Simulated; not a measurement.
Several settings converged on a (001) slab of Sb (cut from a parent of space group no. 166; 6 atoms in the cell)

```
CELL_PARAMETERS angstrom
      4.33155     0.00000     0.00000
     -2.16578     3.75123     0.00000
      0.00000     0.00000    23.81241
ATOMIC_POSITIONS crystal
  Sb 0.00000 0.00000 0.29396
  Sb 0.66667 0.33333 0.70604
  Sb 0.66667 0.33333 0.45252
  Sb 0.33333 0.66667 0.38894
  Sb 0.33333 0.66667 0.61106
  Sb 0.00000 0.00000 0.54749
```

Base method: PBEsol, PAW files made with PBE (plane waves).

Base settings: basis.ecutwfc = 420 eV; kpoints.mp_grid.grid = 8 8 1; hamiltonian.xc = pbesol; hamiltonian.pseudopotentials = {kind: paw} (the program's default PAW files); scf.occupations.method = fermi_dirac; scf.occupations.width = 0.1 eV.

The count of work is k-points × plane waves × bands × iterations; it is no time. 

**The k-point mesh**

Only quantities that move along the ladder and can be compared are tabulated.

| kpoints.mp_grid.grid | free energy less the last step's (meV/atom) | largest difference of a force vector from the last step's (eV/Å) | count of work / last |
|---|---|---|---|
| 2 2 1 | 211.18 | 1.599 | 0.040 |
| 3 3 1 | 0.70 | 0.696 | 0.060 |
| 4 4 1 | -24.19 | 0.434 | 0.071 |
| 5 5 1 | -14.10 | 0.160 | 0.089 |
| 6 6 1 | -11.31 | 0.122 | 0.12 |
| 7 7 1 | -8.43 | 0.044 | 0.12 |
| 8 8 1 | -0.46 | 0.062 | 0.18 |
| 9 9 1 | 2.14 | 0.033 | 0.21 |
| 10 10 1 | -0.08 | 0.029 | 0.25 |
| 12 12 1 | -1.66 | 0.018 | 0.30 |
| 14 14 1 | -0.50 | 0.012 | 0.38 |
| 16 16 1 | 0.08 | 0.008 | 0.54 |
| 19 19 1 | 0.06 | 0.002 | 0.71 |
| 23 23 1 | 0.00 | 0.000 | 1.0 |

Coarsest kpoints.mp_grid.grid that holds the forces within 0.02 eV/Å of the last step, with all finer ones: 12 12 1, at 0.30 of the last step's count of work; the step before is off by 0.029 eV/Å.

Coarsest kpoints.mp_grid.grid that holds the free energy within 5 meV/atom of the last step, with all finer ones: 8 8 1, at 0.18 of the last step's count of work; the step before is off by 8.4 meV/atom.

**The depth of the slab**

Surface energy = (E_slab − N e_bulk)/2A, with e_bulk from the bulk crystal on its finest mesh (580 k-points); errors per atom of slab and bulk, whose meshes differ, grow with N.

The mesh stays at the base's, so the ladder's end is converged at best in this setting alone.

Only quantities that move along the ladder and can be compared are tabulated.

| atoms | unrelaxed surface energy (J/m²) | count of work / last |
|---|---|---|
| 6 | 1.547 | 0.15 |
| 12 | 1.583 | 0.45 |
| 18 | 1.564 | 1.0 |

Smallest size that holds the unrelaxed surface energy within 0.01 J/m²: not settled: the last two steps still differ by 0.019 J/m², over half the tolerance, so the ladder does not show it.

On the base run: the starting cell has typed, rounded lattice constants, without a prior relaxation at this level. The slab is cut from that crystal, and its faces are unrelaxed. Both faces cut through a buckled bilayer and break its short covalent bonds, leaving half a bilayer on each side. Antimony naturally cleaves between bilayers, where the bonds are weaker, so these surface energies are not those of its cleavage face. Its lattice was rescaled by up to half a per cent. In the base run, forces exceed 1 eV/Å.

Keys are those of the program.
